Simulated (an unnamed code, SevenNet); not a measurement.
For L1₀ (CuAu-type) CoPt, the machine-learned potential SevenNet-0 (trained on PBE and PBE+U data) gives:

| Item | Value |
|---|---|
| lattice constant a | 2.702 Å |
| c axis length | 3.720 Å |

Q: What does r²SCAN+rVV10 (plane waves, PAW; the unnamed code) give for the same quantities?

A: 
- lattice constant a: 2.668 Å (decreases by 1.3 %)
- lattice parameter c: 3.710 Å (falls by 0.3 %)

For comparison: lattice constant a 2.694 Å (measured, temperature not stated, no zero-point or thermal correction, P4/mmm two-atom cell, a_fct/√2; as tabulated in Karoui et al. (2013), arXiv:1204.5845); lattice parameter c 3.707 Å (measured, temperature not stated, no zero-point or thermal correction; as tabulated in Karoui et al. (2013), arXiv:1204.5845).

Changes are worked out from the printed values.

Unless a cell is named, each level is at its own relaxed cell (SevenNet-0 13.58, r²SCAN+rVV10 13.21 Å³/atom).

Levels without +SOC leave out spin–orbit coupling, which shifts energies and cells of such heavy elements.

Spin-polarised runs: r²SCAN+rVV10 (parallel moments).

Caveats: the unnamed code's density-functional and Hartree–Fock values are scalar-relativistic unless marked +SOC, with PAW data made under PBE.
